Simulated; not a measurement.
**Band gap of BeCdO2 (model structure, started from the ScAlN2 type, P3m1, No. 156, 4 atoms in the cell) at several levels of theory**

No measured value is used here.

```csv
level (code),value (eV),cell (Å³/atom)
LDA,0.82,10.45
PBE,0.82,11.31
PBEsol,(withheld),10.84
r²SCAN,(withheld),10.96
dielectric-dependent PBEsol hybrid,2.29,10.84
HSE06,2.21,10.84
PBE0,2.92,10.84
```

Problem. Fill in the missing entries.

Solution. 
- PBEsol, value (eV): 0.77
- r²SCAN, value (eV): 1.27

Computed values are for a static lattice. Levels without +SOC have no spin–orbit coupling; where heavier elements are present it shifts gaps, mostly down, and can invert bands.  The dielectric-dependent PBEsol hybrid took an exact-exchange fraction of 0.186 (1/ε∞ as computed). Dielectric-dependent PBEsol hybrid, HSE06, PBE0: the gap is read on the k mesh or supercell of the run alone and can be too large. Values are at the level's own equilibrium cell; dielectric-dependent PBEsol hybrid at the PBEsol cell; HSE06 at the PBEsol cell; PBE0 at the PBEsol cell. Cutoffs and k meshes differ between the levels. The program's density-functional and Hartree–Fock values are scalar-relativistic unless marked +SOC, with PAW data made under PBE.

A model structure was made by putting elements into a prototype or built by hand; it is no filed structure, need not be a known phase, and can be a saddle point held by its symmetry.
